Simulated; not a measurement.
Results of dielectric-dependent PBEsol hybrid (plane waves, PAW) for BeI2 (Ibam, No. 72).

Settings: plane-wave cutoff 460 eV, 6×6×6 k mesh, Fermi–Dirac smearing 0.01 eV, scalar-relativistic PAW data made under PBE.

Cell (relaxed with PBEsol):

```
CELL_PARAMETERS angstrom
     -3.09232     5.68626     3.00283
      3.09232    -5.68626     3.00283
      3.09232     5.68626    -3.00283
ATOMIC_POSITIONS crystal
  Be 0.25000 0.25000 0.00000
  Be 0.75000 0.75000 0.00000
  I  0.61692 0.28477 0.90168
  I  0.38308 0.71523 0.09832
  I  0.88308 0.78477 0.66785
  I  0.11692 0.21523 0.33215
```

Question: Estimate the band gap and smallest direct gap on the k points sampled that the calculation returns.

Answer: 
- band gap: 5.74 eV
- smallest direct gap on the k points sampled: 5.92 eV

Note: cell and atoms aren't relaxed at this level (largest force component 0.08 eV/Å, pressure -0.2 GPa); the cell has widely spaced layers and the level no dispersion term, so their spacing and the moduli can rest on weak binding.

Spin–orbit coupling is not included; with these elements it can move the gap by several tenths of an eV or more.

Computing time: very roughly 70 core-minutes.
